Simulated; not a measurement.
# CdI2, response to strain

Take CdI2 in the CdI2 type structure (space group P-3m1, No. 164; a = 4.153 Å, c = 6.551 Å; layered, stacked along the Cartesian z axis) as the base. Axes: x lies along a and z along c of the hexagonal cell.

Strains are applied to the cell and any free atomic positions relax.

Method: PBEsol-D3(BJ) (PAW, spin-orbit coupling left out).

Notes on the quantities. energy relative to the base: free energy F.

| uniaxial strain ε_zz (%) | energy relative to the base (meV/atom) |
|---|---|
| 0 | 0.0 |
| 0.5 | 0.1 |
| 1 | ? |
| 1.5 | 0.7 |
| 2 | 1.2 |
| 2.5 | 1.9 |
| 3 | 2.7 |

Problem. Fit ΔE = Aε² + Bε³ (ε in %) to the rows shown and predict the withheld row.

Solution. Least squares on the printed values gives A = 0.314 and B = -0.0046 meV/atom (largest residual 0.0 meV/atom); this predicts 0.3 meV/atom, and the run gives 0.3 meV/atom, in agreement.

No phonon test of stability was made.
